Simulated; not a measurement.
Defect: Al-vacancy pair (Al on one host Ti site, one Ti site vacant) in rock-salt TiN, neutral cell. All values below come from PBE, PAW (plane waves to 420 eV).

64-site cell at the relaxed PBE lattice, a 2×2×2 k-point mesh shifted by half a step, smearing 0.10 eV, spin-restricted, no finite-size correction. Static, classical nuclei. Forms of the defect that were not tried may lie lower.

Barriers: single points on a 4×4×4 k-point mesh shifted by half a step at the bands' geometries (they differ from the bands' own by up to 0.12 eV, and are uncertain by about as much).

The step: the Al atom itself jumps into the vacancy (Al-vacancy distance between ideal sites 3.00 Å throughout); the atom moves 2.82 Å along (0.00, 0.47, 0.47) of the unit cell; the moving atom starts with neighbours 2 N at 2.01, 2 N at 2.06, 2 N at 2.12 Å and ends with 2 N at 2.01, 2 N at 2.06, 2 N at 2.12 Å.

Problem. What is the computed migration barrier of this step (PBE, PAW)?

Solution. 2.13 eV, the same both ways. At the saddle the moving atom has neighbours 2 N at 1.76, 2 N at 2.07 Å. The saddle point's order was not checked, and it lies on a symmetry element of the cell, where a band can be held.
